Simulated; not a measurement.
Starting geometry of a relaxation of a model of amorphous Sn12Sb12Te36, as a machine-learned potential (CHGNet) left it. It is a model cell: composition and starting density were chosen by hand, and all elements were melted together.

```
SnSbTe3
1.0
   12.67934     0.00000     0.00000
    0.00000    12.67934     0.00000
    0.00000     0.00000    12.67934
Sn Sb Te
12 12 36
Direct
  0.63156   0.10899   0.99821
  0.77146   0.57921   0.75243
  0.67396   0.41955   0.31311
  0.05367   0.28654   0.69923
  0.61078   0.05610   0.37558
  0.40300   0.79165   0.51095
  0.53406   0.36391   0.71842
  0.44699   0.62309   0.02011
  0.83617   0.08477   0.69187
  0.20819   0.26988   0.15698
  0.03119   0.55744   0.96776
  0.28810   0.80878   0.81347
  0.88756   0.28648   0.05208
  0.95810   0.67754   0.51231
  0.63830   0.84988   0.84805
  0.35730   0.55395   0.31725
  0.25367   0.94572   0.10772
  0.11124   0.92737   0.39962
  0.36880   0.10033   0.81738
  0.23159   0.54050   0.62007
  0.76900   0.82088   0.54877
  0.03045   0.52195   0.28172
  0.35412   0.21130   0.47266
  0.90351   0.89098   0.08100
  0.55118   0.69000   0.71176
  0.10531   0.78883   0.98641
  0.86534   0.83850   0.75376
  0.00300   0.29122   0.28453
  0.84249   0.01927   0.45759
  0.30029   0.57618   0.84184
  0.87439   0.07608   0.93378
  0.84470   0.30041   0.59560
  0.56768   0.61554   0.22394
  0.59954   0.06244   0.74815
  0.96388   0.75847   0.29261
  0.85010   0.51111   0.13021
  0.77700   0.70423   0.96691
  0.69538   0.95028   0.16223
  0.08986   0.31059   0.94753
  0.38568   0.01057   0.59369
  0.70885   0.21461   0.20044
  0.00805   0.54178   0.73420
  0.16838   0.00466   0.87784
  0.55254   0.41669   0.95644
  0.58760   0.25665   0.51297
  0.14110   0.40987   0.45287
  0.60584   0.80689   0.38778
  0.22021   0.51802   0.12639
  0.44729   0.86366   0.00173
  0.27849   0.78838   0.29740
  0.41285   0.21322   0.01258
  0.42045   0.33260   0.27799
  0.78779   0.52574   0.49394
  0.30396   0.30131   0.70283
  0.38145   0.05936   0.30019
  0.06000   0.04511   0.19752
  0.06514   0.08547   0.56167
  0.45376   0.54562   0.53701
  0.74841   0.36214   0.85140
  0.16192   0.77725   0.59210
```

Method: PBE-D3(BJ), scalar-relativistic without spin-orbit coupling, PAW (unnamed code default set, large-core Te) (plane waves to 420 eV). Sampling: one k-point at (1/4, 1/4, 1/4); Fermi-Dirac width 0.05 eV; no spin polarisation. The cell may change its volume and shape.

Cut-offs for bonds: Sn-Sn 3.34 Å, Sn-Sb 3.34 Å, Sn-Te 3.28 Å, Sb-Sb 3.34 Å, Sb-Te 3.42 Å, Te-Te 3.31 Å.

Task: What does the relaxation do?

Result: The energy falls by 132 meV/atom in 48 steps, and the largest force component goes from 0.65 to 0.021 eV/Å. The calculation finished and met its thresholds. The volume changes by -5.1 %, to 1933.5 Å³ (the energy change holds a step of up to some meV/atom where a fresh plane-wave basis is taken at the new cell). Stress components of up to 0.0 GPa stay. Mean coordination at one set of cut-offs (metal atoms count anions alone where O, N, F or Cl are present): Sn 4.58 to 3.83, Sb 5.25 to 5.33, Te 3.67 to 3.50.

Task: How do the atoms move (Å, apart from the cell's own change and a common shift)?

Result: 
```tsv
atom	dx	dy	dz
Te25	0.37	1.69	-0.30
Sn12	-1.31	0.69	0.19
Te38	-1.22	-0.52	-0.45
Sb17	1.16	0.54	0.08
Te49	-0.48	0.04	-1.17
Te47	0.92	-0.80	-0.22
Te44	-0.82	0.52	-0.58
Sn7	1.05	-0.39	-0.18
Te43	-0.36	0.99	0.23
Sn5	-0.40	-0.85	-0.40
Sn2	-1.00	-0.09	0.18
Te59	-0.41	-0.21	0.82
Te26	-0.08	0.20	0.87
Te37	-0.74	-0.42	-0.12
Sb24	0.08	0.65	0.52
Te45	0.07	-0.77	-0.22
Sn9	0.64	-0.30	-0.38
Te57	0.72	0.29	0.04
Te40	-0.62	-0.42	0.17
Sb15	0.59	0.46	0.14
Te36	-0.53	-0.50	-0.10
Sn6	0.42	-0.26	-0.51
Te41	0.00	-0.64	0.30
Te34	0.28	0.46	-0.44
Sb13	0.38	-0.15	0.55
Sb14	0.35	-0.57	0.13
Sb22	-0.60	-0.28	-0.03
Te30	-0.22	0.62	0.07
Te39	0.17	0.62	0.13
Te27	0.63	0.07	0.04
Te50	0.49	-0.04	-0.35
Te42	-0.48	-0.36	-0.02
Te55	-0.53	0.17	0.23
Sn11	0.02	0.44	-0.38
Sn1	0.12	0.27	0.41
Te46	-0.08	0.38	0.31
Sb18	0.13	-0.30	-0.37
Sn3	0.07	-0.46	0.11
Sb20	0.21	-0.01	0.42
Sn4	0.19	-0.26	0.32
Sb16	-0.33	-0.18	0.20
Sn10	0.19	0.34	0.12
Te51	-0.14	-0.30	-0.25
Sn8	0.18	0.31	0.19
Sb21	0.29	-0.21	0.01
Te60	0.05	-0.28	-0.22
Te53	-0.09	-0.12	-0.31
Te28	-0.07	-0.14	0.29
Sb19	-0.01	-0.20	-0.26
Te48	-0.16	0.15	0.23
Te35	0.24	-0.01	0.17
Te33	-0.11	-0.21	0.14
Te29	0.08	-0.27	-0.04
Te32	0.07	0.10	-0.24
Te56	0.16	0.14	-0.15
Te54	0.23	0.09	-0.01
Te52	0.18	0.13	0.04
Sb23	-0.05	0.17	0.12
Te58	0.19	-0.01	0.03
Te31	-0.07	0.01	-0.11
```
